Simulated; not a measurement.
Consider interstitial H in Be2C (Fm-3m), charge state +1. Computed with PBE, PAW (plane waves to 420 eV).

Cell of 96 host sites held at the relaxed PBE lattice; a 2×2×2 k-point mesh shifted by half a step; Fermi-Dirac width 0.01 eV, spin-restricted; finite-size errors left in. Static, classical nuclei. The charge state is imposed; whether it is stable for some Fermi level was not computed. Sites that were not tried may lie lower.

The step: H moves alone to another site on the same C atom, a reorientation that does not by itself carry it through the crystal; the atom moves 1.51 Å along (0.25, 0.00, 0.25) of the unit cell; the moving atom starts with neighbours 4 Be at 1.67; C at 1.12 Å and ends with 4 Be at 1.67; C at 1.12 Å.

**Question.** Estimate the barrier of this step that PBE, PAW returns for this input.

**Answer.** 0.32 eV, the same both ways. At the saddle the moving atom has neighbours 2 Be at 1.51, 2 Be at 2.13, 2 Be at 2.15; C at 1.09, C at 2.09 Å. The program found a first-order saddle point.
